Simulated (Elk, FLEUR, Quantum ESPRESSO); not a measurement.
**Code comparison for KPrO₂ (R-3m, 4 atoms in the cell)**

Self-consistent single point.

```xyz
4
Lattice="1.8296 1.0563 6.2359 -1.8296 1.0563 6.2359 0.0000 -2.1127 6.2359" Properties=species:S:1:pos:R:3 pbc="T T T"
K      0.0000     0.0000     0.0000
Pr     0.0000     0.0000     9.3538
O      0.0000     0.0000     4.3317
O      0.0000     0.0000    14.3759
```
Moments meant for the start (each program seeds them in its own way; μB, in the order of the atoms K Pr O O): 0.0 2.0 0.0 0.0.

All programs got the same cell, k-point mesh and kind of occupations, and the same starting moments (in FLEUR's words: jspins = 2; fermiSmearingEnergy = 0.00073499 Htr; mesh (inpgen div1-3) = 7 7 7); potentials, basis and cutoffs are each program's usual ones.

```csv
code,model,size of the net moment (μB/atom),cutoff
FLEUR,"LDA (Perdew-Zunger), all-electron FLAPW (FLEUR), scalar-relativistic valence",0.50,Kmax 3.9 1/bohr
Quantum ESPRESSO,"LDA (PZ), SSSP 1.1.2 efficiency (PBE) pseudopotentials",0.50,55 Ry
Elk,"LDA (PW92), all-electron FP-LAPW, Elk's shipped species files, APW+lo basis with extra local orbitals",0.50,rgkmax 8
```

The spread over the programs that give each value: size of the net moment within 0.00 μB/atom.

The starting cell comes from a database of computed structures (which also holds hypothetical and non-ambient phases and stackings), without a prior relaxation at this level. On FLEUR's run: Spin-orbit coupling is off. With one magnetic atom in the cell only a parallel order is possible. With U or open f shells several self-consistent states can exist. The f electrons are in the valence without U or exact exchange, which can misplace them near the Fermi level. Spin-orbit terms, which matter for f shells, are left out. Values depend on the basis (sphere radii, cutoffs, local orbitals), which need not be converged.

What does the agreement on the moment show, and what cannot be compared?

All three programs reach a state with 2 μB per cell, as expected for the two parallel f electrons of Pr³⁺. Such a whole-number moment hardly depends on potentials or basis, so the agreement is no close test of either. The zero of total energies and Fermi levels follows the potentials and each program's conventions, so they are not compared here. FLEUR and Elk treat all electrons, but the usual bases taken here (sphere radii, linearisation, local orbitals, empty states) were not tested for convergence, so the values are no reference for the others. The same LDA comes in different parametrisations, which differ slightly. Site moments depend on each program's spheres or projections; the total moment of the cell does not.

Left out of this page: unnamed code (with a known weakness of the program); GPAW (stopped by limits of time or memory).
